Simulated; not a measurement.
A computed series for TlBr: pressure series

The parent structure is TlBr in the CsCl type structure (space group Pm-3m, No. 221; a = 3.9145 Å).

Cell and atoms are relaxed at each pressure.

Calculations: PBEsol (PAW; 420 eV plane waves; spin-orbit coupling left out).

Computed cases, in order: pressure −2 GPa; pressure −1 GPa; 0 GPa (base); pressure 0.9 GPa; pressure 2.1 GPa; pressure 4.5 GPa; pressure 9 GPa; pressure 22.5 GPa; pressure 30 GPa.

**Question.** Between which two neighbouring cases does the band gap open or close?

**Answer.** Between pressure 9 GPa (0.66 eV) and pressure 22.5 GPa (zero). The whole series: pressure −2 GPa: 1.85 eV; pressure −1 GPa: 1.71 eV; 0 GPa (base): 1.59 eV; pressure 0.9 GPa: 1.49 eV; pressure 2.1 GPa: 1.38 eV; pressure 4.5 GPa: 1.16 eV; pressure 9 GPa: 0.66 eV; pressure 22.5 GPa: zero; pressure 30 GPa: zero.

The mesh was chosen for an insulator and is coarse for the gapless case. Spin-orbit coupling, missing from the scalar runs, can matter with Tl. Load acts through the strain it causes; cell and atoms are relaxed under it. Whether these cells are dynamically stable was not tested. No other phases were tried under pressure. The final runs are not spin-polarised. The zero or small gap of TlBr under pressure 22.5 GPa and TlBr under pressure 30 GPa can change with the level of theory.
